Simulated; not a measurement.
Take ZnO in the wurtzite structure (space group P6_3mc, No. 186) as the base.

```xyz
4
Lattice="3.2352 0.0000 0.0000 -1.6176 2.8018 0.0000 0.0000 0.0000 5.2113" Properties=species:S:1:pos:R:3 pbc="T T T"
Zn     1.6176     0.9339     0.0127
Zn     0.0000     1.8679     2.6183
O      1.6176     0.9339     3.2454
O      0.0000     1.8679     0.6398
```

The other end (x = 1) is ZnS in the wurtzite structure (space group P6_3mc, No. 186): 19.60 Å³/atom, gap 2.77 eV.

Method: r2SCAN (PAW, spin-orbit coupling left out), earlier PAW set.

Base values:

| Property | Value |
|---|---|
| Band gap | 1.23 eV |

It is then changed as follows: S replaces 33.3 % of the O, ordered in a cell of 12 atoms (starting symmetry P31m) and fully relaxed.

Tabulated Pauling electronegativity and covalent radius: O 3.44, 0.66 Å; S 2.58, 1.05 Å.

Starting cell:

```
CELL_PARAMETERS angstrom
      0.00000     0.00000    -5.56827
     -5.18529    -2.99373     0.00000
      0.00000     5.98746     0.00000
ATOMIC_POSITIONS crystal
  Zn 0.99757 0.66667 0.00000
  Zn 0.99757 0.00000 0.66667
  Zn 0.99757 0.33333 0.33333
  Zn 0.49757 0.00000 0.33333
  Zn 0.49757 0.33333 0.00000
  Zn 0.49757 0.66667 0.66667
  S  0.37723 0.66667 0.00000
  S  0.37723 0.00000 0.66667
  O  0.37723 0.33333 0.33333
  O  0.87723 0.00000 0.33333
  O  0.87723 0.33333 0.00000
  O  0.87723 0.66667 0.66667
```

Task: Estimate the effect on the band gap.

Result: The band gap drops by 0.14 eV (1.23 eV → 1.09 eV).

Task: What happens to the mixing energy?

Result: The mixing energy is +96 meV/atom.

Each cell is one ordered arrangement of few atoms, which overstates ordering effects compared with a random alloy. Stability against distortions was not tested.
